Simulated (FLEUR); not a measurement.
**Several settings converged on PdIn (P4mm, 2 atoms in the cell)**

```
PdIn
1.0
    3.25975     0.00000     0.00000
    0.00000     3.25975     0.00000
    0.00000     0.00000     3.25975
In Pd
1 1
Direct
  0.50000   0.50000   0.51534
  0.00000   0.00000   0.00000
```

Base method: PBE, all-electron FLAPW (FLEUR), scalar-relativistic valence run with FLEUR.

Base settings: Kmax = 4.1 1/bohr; GmaxXC = 12.3 1/bohr; xcFunctional = pbe; jspins = 1; l_soc = F; mode = hist; fermiSmearingEnergy = 0.00367493 Htr; mesh (inpgen div1-3) = 5 5 5; inpgen gamma flag = false; Gmax = 12.3 1/bohr.

Core times come from one kind of shared machine, to one figure; runs under 30 s give none.

**Shifted k-point meshes**

Only quantities that move along the ladder and can be compared are tabulated.

```csv
kpt_div,free energy less the last step's (meV/atom),core time / last (rough)
2 2 2,959.69,–
6 6 6,-16.10,0.2
10 10 10,-0.37,0.6
12 12 12,0.00,1
```

Coarsest kpt_div that holds the free energy within 1 meV/atom of the last step, with all finer ones: 10 10 10; the step before is off by 16 meV/atom.

**The k-point mesh at a smearing width of 0.05 eV**

In this ladder: fermiSmearingEnergy = 0.00183747 Htr. Moved along: kpt_gamma.

The second cell is the first with its lattice scaled by 0.98.

Only quantities that move along the ladder and can be compared are tabulated.

| kpt_div | free energy less the last step's (meV/atom) | energy of the compressed cell less the first (meV/atom) | core time / last (rough) |
|---|---|---|---|
| 4 4 4 | 6.20 | 66.38 | 0.1 |
| 6 6 6 | 16.78 | 65.87 | 0.2 |
| 8 8 8 | 1.33 | 64.58 | 0.4 |
| 11 11 11 | 0.00 | 64.42 | 1 |

Coarsest kpt_div that holds the free energy within 5 meV/atom of the last step, with all finer ones: 8 8 8, at about 0.4 of the last step's time; the step before is off by 17 meV/atom.

Coarsest kpt_div that holds the energy of the compressed cell less the first within 0.5 meV/atom of the last step, with all finer ones: 8 8 8, at about 0.4 of the last step's time; the step before is off by 1.4 meV/atom.

On the base run: the starting cell has typed, rounded lattice constants, without a prior relaxation at this level. Its lattice was rescaled by up to half a per cent. One atom was moved a little off its site on purpose. Spin polarisation is off. Values depend on the basis (sphere radii, cutoffs, local orbitals), which need not be converged.
